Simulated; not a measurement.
Take Ca₂FeH₆ (space group Fm-3m, No. 225; a = 6.929 Å; non-magnetic; a cell from a computed database, its experimental status unchecked) as the base. Axes: x, y, z lie along the cube axes.

Level of theory: DFT with PBEsol, PAW potentials and a 420 eV plane-wave cutoff, no spin-orbit coupling.

Strains are applied to the cell and any free atomic positions relax.

One change was made to it. Results:

```json
[
 {"quantity": "smallest direct gap", "base": "1.37 eV", "after": "1.35 eV"},
 {"quantity": "pressure (mean of the normal stresses, compression positive)", "base": "-0.01 GPa", "after": "-0.34 GPa"},
 {"quantity": "band gap", "base": "1.36 eV", "after": "1.34 eV"}
]
```

Q: What was done to the base?
(A) uniaxial strain ε_xx = +3.37 %
(B) tensor shear ε_yz = −3.10 %
(C) strain tensor (xx, yy, zz, yz, xz, xy) = (+0.86, −0.10, −0.20, −0.24, −1.16, +0.78) %

A: C, strain tensor (xx, yy, zz, yz, xz, xy) = (+0.86, −0.10, −0.20, −0.24, −1.16, +0.78) %. For comparison, the pressure in the other runs: tensor shear ε_yz = −3.10 % gives 0.16 GPa; uniaxial strain ε_xx = +3.37 % gives -1.99 GPa.

Stability against distortions was not tested. Starting moments died away, wholly or in part, for the base; another magnetic solution may exist. The final runs are not spin-polarised.
